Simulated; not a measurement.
Adsorption energy and surface dipole of F on the (100) surface of silicon (p(2x2) alternately buckled dimers; a constructed slab, bottom: monofluoride dimers), one in a cell of 60 Å², started at the site 'top Si #2', worked from the runs' numbers; total energies count from the potentials' own zero.

The numbers are results of PBE (plane waves to 420 eV, PAW), not measurements.

Model: 37-atom slab, 11.1 Å thick at the start with caps and adatoms under the adsorbate (thin: gaps and levels are the slab's own), 3x3x1 mesh, Fermi-Dirac 0.01 eV, dipole correction, 16 atoms held, the rest relaxed; start symmetry kept, larger cells not searched; spin-polarised, ending with about 0.3 μB a cell, a value that depends on the mesh; orders that need a larger cell were not tried, no spin-orbit, no U, no dispersion correction. The slab shows no gap over 0.04 eV on its mesh. At the end it is bonded to Si. In PBE it is, or lies within 0.03 eV of, the lowest of the starts that converged.

```json
[
 {"quantity": "slab with the adsorbate", "value": "-24386.697 eV"},
 {"quantity": "clean slab, same cell and mesh", "value": "-23576.741 eV"},
 {"quantity": "reference, ½ F2(g)", "value": "-805.593 eV"},
 {"quantity": "area of the cell", "value": "59.84 Å²"},
 {"quantity": "change of the step from the bottom to the top vacuum level", "value": "0.300 eV"}
]
```

Q: What is the adsorption energy against this reference?

A: E(slab + adsorbate) − E(slab) − E(reference) = -4.36 eV, so in this state the adsorbate is more stable than in the reference, at a coverage of 1.67 a nm².

Q: What dipole does adsorption add to the slab along the outward normal (Helmholtz relation, ε₀ = 0.005526 e/(V·Å))?

A: p = −ε₀·A·ΔV = -0.099 e·Å = -0.48 D; its negative end points to the vacuum, which raises the vacuum level.
